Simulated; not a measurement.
Base system: GaAs in the zinc blende structure (space group F-43m, No. 216; a = 5.6590 Å).

The other end (x = 1) is InAs in the zinc blende structure (space group F-43m, No. 216): 28.20 Å³/atom, gap zero.

Level of theory: Kohn–Sham DFT with the PBEsol functional, run with PAW and 420 eV plane waves, no spin-orbit coupling.

Before the change:

```
Item                                Result
---------------------  -------------------
Valence-band top at Γ  0.00, 0.00, 0.00 eV
```

Modification: In replaces 25.0 % of the Ga, ordered in a cell of 8 atoms (starting symmetry P-4m2) and fully relaxed.

Starting cell:

```yaml
crystal:
  lattice:
    - [0.00000, -2.88606, -2.88606]
    - [0.00000, -2.88606, 2.88606]
    - [-11.54424, 0.00000, 0.00000]
  atoms:
    - { symbol: As, position: [0.50000, 0.00000, 0.62500] }
    - { symbol: As, position: [0.00000, 0.50000, 0.37500] }
    - { symbol: As, position: [0.50000, 0.00000, 0.12500] }
    - { symbol: As, position: [0.00000, 0.50000, 0.87500] }
    - { symbol: In, position: [0.00000, 0.00000, 0.00000] }
    - { symbol: Ga, position: [0.50000, 0.50000, 0.75000] }
    - { symbol: Ga, position: [0.00000, 0.00000, 0.50000] }
    - { symbol: Ga, position: [0.50000, 0.50000, 0.25000] }
```

**Question.** How does this affect the valence-band top at Γ, mean first-shell distances, mixing energy and deviation of the volume from the linear?

**Answer.** The valence-band top at Γ (three highest levels, from the VBM) changes from 0.00, 0.00, 0.00 eV to 0.00, 0.00, -0.12 eV; the mean first-shell distances is Ga–As 2.464 Å (end compound 2.450 Å), In–As 2.601 Å (end compound 2.636 Å); the mixing energy amounts to +0.01 eV/atom (to 0.01 eV only: unlike meshes or grids); the deviation of the volume from the linear (Vegard-type) interpolation comes out as -0.3 %.

These are small ordered cells, not random alloys; other orderings at the same x differ. No phonon test of stability was made. All final runs are without spin polarisation. The zero or small gap of InGa3As4 and InAs can change with the level of theory.
